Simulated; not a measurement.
Start of a relaxation of zinc blende CdSe, (001) cell, strained to InP -1.0% (CdSe held in this type, which need not be the stable form; held in plane at the lattice of InP strained by -1 %):

```yaml
crystal:
  lattice:
    - [4.17260, 0.00000, 0.00000]
    - [0.00000, 4.17260, 0.00000]
    - [0.00000, 0.00000, 6.42214]
  atoms:
    - { symbol: Cd, position: [0.00000, 0.00000, 0.00000] }
    - { symbol: Se, position: [0.50000, 0.00000, 0.25000] }
    - { symbol: Cd, position: [0.50000, 0.50000, 0.50000] }
    - { symbol: Se, position: [0.00000, 0.50000, 0.75000] }
```

Level of theory: PBE (plane waves to 420 eV, PAW). No spin–orbit coupling. Its k-point mesh 8×8×5, Fermi–Dirac width 0.01 eV.

Held fixed: cell quantities a, b, angles; free forces relaxed under 0.01 eV/Å.

**Question.** What does it relax into, and how much energy is released?

**Answer.** The energy falls by 0.018 eV, and the end has space group I-4m2, which the start had and the run cannot lower.

```yaml
crystal:
  lattice:
    - [4.17260, 0.00000, 0.00000]
    - [0.00000, 4.17260, 0.00000]
    - [0.00000, 0.00000, 6.58750]
  atoms:
    - { symbol: Cd, position: [0.00000, 0.00000, 0.00000] }
    - { symbol: Se, position: [0.50000, 0.00000, 0.25000] }
    - { symbol: Cd, position: [0.50000, 0.50000, 0.50000] }
    - { symbol: Se, position: [0.00000, 0.50000, 0.75000] }
```
